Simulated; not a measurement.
Cell and atoms of amorphous hafnia (Hf₄₀O₈₀):

```xyz
120
Lattice="11.4334 -0.0106 0.2990 -0.0106 11.4246 0.0893 0.2990 0.0893 11.9903" Properties=species:S:1:pos:R:3 pbc="T T T"
Hf    10.1949     8.8575     4.5652
Hf     0.5234     3.5725    10.1982
Hf     7.6328    10.8798     5.1896
Hf     3.9338    11.3747     9.5591
Hf     4.5561     1.8283     5.5201
Hf     8.0392    10.3289     1.6135
Hf    11.1866     7.4323     9.7292
Hf     5.2328     7.4399     2.5566
Hf     1.2262     5.2418     3.7530
Hf     2.6031     2.4774     7.8482
Hf     4.4315     4.9220     4.5511
Hf     9.8813     2.4231     8.1961
Hf     1.6377    10.8257     6.1922
Hf     6.5595     1.1103     7.8540
Hf     2.3469     1.0194    11.9466
Hf     4.9966     9.0456     6.7728
Hf    11.2747     9.3496     0.9330
Hf    10.0192     1.7021     1.0960
Hf     6.3914     1.5546    11.7904
Hf     6.9437     6.9699     5.4200
Hf     9.5805    10.3280     8.1067
Hf     4.6624    11.3083     2.2834
Hf     3.2841     8.2896    11.6567
Hf     8.8911     5.4288     3.1040
Hf     3.1001     6.0065     8.5203
Hf     5.6041     5.8424    10.7945
Hf     2.0307     9.5195     3.1227
Hf     6.5894     9.8236    10.4663
Hf     7.9221     7.2538     8.7713
Hf     0.5671    11.4632     9.4068
Hf     6.5913     4.3995     7.6923
Hf     0.0191     5.5950     0.4892
Hf     6.9598     2.1000     2.9968
Hf     7.9867     7.5233     0.2897
Hf     2.0290     7.5532     5.7932
Hf    10.0558     5.7831     6.5452
Hf     9.9810     2.5973     4.5184
Hf     3.1260     4.2829     1.2909
Hf     8.8404     4.6415    11.2822
Hf     1.8483     1.7924     3.2898
O      7.3861     5.3142     9.5716
O      1.8817     8.8451     1.1892
O      2.1062     4.2191     8.8200
O      4.9950     7.1056     4.5867
O      9.4693     8.5034     1.3305
O      4.4179     1.4737     8.1780
O     10.9470     1.6415     2.8219
O      6.1126     2.6912     6.6904
O      2.6561     5.6347     5.2718
O      7.9962     9.3497     8.9774
O      2.3393    10.7618     8.4230
O      7.1727     5.8552    12.1070
O      6.4884     7.7793    10.3950
O      3.5376     6.8106    10.2529
O      2.5455    11.3503     1.8062
O      0.6558     7.6565    11.5124
O     11.0245     9.4826     9.7262
O      2.8868     3.7437     3.4115
O      1.3817    11.3314     4.2070
O      0.2680     6.4007     5.2440
O      5.3660     1.8843     1.6245
O      5.5737     3.0580     4.1547
O      4.9738     5.0569     8.7892
O      3.6455     3.4923     6.3699
O      3.1485     9.4822     5.8165
O      4.5044     5.4656     2.5533
O     10.0249    11.0287     0.9870
O      7.8238     2.7196     8.3700
O      5.2624    10.1986     8.3876
O      3.7002     7.4014     7.1671
O      0.5497     2.1118     8.4337
O      2.5093     1.2567     6.1550
O      9.3470     9.8181     6.0686
O      6.4541    11.3818     3.3197
O      1.2798     6.9983     8.1256
O      6.3657     7.6506     7.4211
O      8.2557     1.3618     4.4201
O      8.4984     3.4497     2.7604
O      7.5931     3.1325    11.5460
O      1.7275     4.3883    11.7032
O      2.3932     1.3742     9.8299
O      5.9538     5.2082     5.9123
O      0.5581     3.3140     4.1337
O      8.1071     0.1067     7.1311
O      6.5417     9.1002     5.3793
O      8.0004     1.1087     1.2759
O      4.3849     7.2598     0.5958
O      3.8002     1.0435     3.7387
O      9.4169     4.5145     4.9523
O      4.6999     4.3875    11.7682
O      4.2045     9.3615     2.7525
O      8.0317     5.8400     7.0708
O      9.1952     7.0919    10.4917
O      7.0992     6.3180     3.3695
O     10.2181     1.8861     6.2765
O      1.3993    10.6775    11.2837
O      6.0283    10.9171     0.6371
O     10.2620     3.6974     0.4950
O      4.3936     9.7415    10.8584
O      8.1942     9.6418    11.6302
O      9.9188     0.5258     9.2279
O      2.2036     7.6484     3.7748
O      9.1854     5.8724     1.0044
O      6.4363     0.4869     9.9055
O     11.4249     9.3701     2.9835
O      0.5868     9.0790     5.3783
O      1.7697     5.6882     1.7609
O      8.7421    10.0002     3.5891
O     10.5241     4.3055     7.6349
O      4.3069     1.0685    11.3829
O     11.4818    10.9554     7.6303
O      5.7565     0.2049     5.9918
O      9.0700     7.1668     4.8313
O      9.9069     7.3957     8.0067
O      2.1537     2.4222     1.3712
O      6.7995     8.4651     1.7589
O      0.3908     1.7018    11.3245
O     10.9139     5.6698     2.8858
O      9.9457     3.3714    10.0510
O     11.2388     5.5216    10.6501
```

Level of theory: PBE, scalar-relativistic without spin-orbit coupling (plane waves to 420 eV, PAW).

It comes from a melt-quench run on a machine-learned potential (CHGNet), relaxed afterwards by DFT. O atoms were pushed apart under 1.9 Å during the dynamics, to hinder bonds among them. The hot cell started wider than the set density and was brought back towards it in steps. It is the lowest in DFT energy of 8 quenches. It is a model cell: composition and starting density were chosen by hand, and all elements were melted together. No dispersion term was used. Its density started from a set value of 8.93 and ended at 8.93 g/cm³. Cooling (nominally 480 K/ps over its main leg) ran many orders faster than in experiment, which tends to leave more defects and strain. Values belong to this one cell and scatter from quench to quench. The volume was held where the preparation left it and the shape relaxed, at a PBE pressure of -2.3 GPa (tension). Stress components on the final sampling reach 2.4 GPa.

Bonds are counted up to Hf-Hf 3.34 Å, Hf-O 2.78 Å, O-O 1.58 Å. Two cations that share two anions don't count as bonded, nor two that share one unless they lie closer than Hf-Hf 3.25 Å.

Give the coordination numbers, mean bond lengths and angles.


```yaml
Mean coordination of Hf by anions: 6.45 (4 with 5, 17 with 6, 16 with 7, 3 with 8)
Mean coordination of O: 3.23 (4 with 2, 54 with 3, 22 with 4)
Mean Hf-O bond: 2.169 Å (spread 0.154 Å, 258 counted)
Bond angle at Hf: mean 102.0°, spread 29.2°
Bond angle at O: mean 113.0°, spread 18.3°
```

List the pairs of like atoms that count as bonded by the rules above.

There are none by these rules.
